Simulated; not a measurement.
# PBE-D3(BJ) against r2SCAN+rVV10: hypothetical R-3m CuF2, two layers a cell, second shifted by (a₁+a₂)/3, start P-3m1

Start from CuF2 in the CdCl2 type structure (space group R-3m, No. 166; a = 3.189 Å, c = 12.338 Å (hexagonal axes); ferromagnetic; a hypothetical phase, not in the database extracts checked; layered, stacked along the Cartesian z axis).

(Cell as relaxed with PBE-D3(BJ).)

Levels (PAW): PBE-D3(BJ) (420 eV, without spin-orbit coupling); r2SCAN+rVV10 (500 eV, no spin-orbit coupling).

Each level relaxes its own structure.

```json
[
 {"base": "volume per atom", "PBE-D3(BJ)": "12.07 Å³", "r2SCAN+rVV10": "11.15 Å³"},
 {"base": "lattice parameter a", "PBE-D3(BJ)": "3.189 Å", "r2SCAN+rVV10": "3.150 Å"},
 {"base": "band gap", "PBE-D3(BJ)": "zero", "r2SCAN+rVV10": "zero"},
 {"base": "largest site moment", "PBE-D3(BJ)": "0.7 μB", "r2SCAN+rVV10": "0.8 μB"}
]
```

Now apply this change: the layers are restacked (two layers a cell, second shifted by (a₁+a₂)/3, start P-3m1; shifts [u, v] are in units of the layer's in-plane vectors (at 120° in hexagonal layers), while a₁, a₂ are such vectors taken at 60°) and relaxed.

```csv
quantity,PBE-D3(BJ),r2SCAN+rVV10
shortest interatomic distance,2.051 Å,2.020 Å
energy relative to the base (σ→0) (to 0.01 eV only: unlike meshes or grids),+0.01 eV/atom,+0.02 eV/atom
largest site moment,0.7 μB,0.8 μB
magnetic state,ferromagnetic,ferromagnetic
```

PBE-D3(BJ)'s shortest interatomic distance lies 0.031 Å above r2SCAN+rVV10's (1.5 %); PBE-D3(BJ)'s largest site moment lies slightly below r2SCAN+rVV10's (0.73 against 0.77 μB); the two agree on the magnetic state. Neither level is exact; r2SCAN+rVV10 is the comparison here, not a measurement.

Stability against distortions was not tested; the trigonal symmetry of both stackings rules out the Jahn–Teller distortion usual for Cu²⁺. No Hubbard U is applied and the magnetic state is the run's own (CuF2 ferromagnetic); small cells can't hold the antiferromagnetic order that many such compounds have, so gaps and moments can be off.
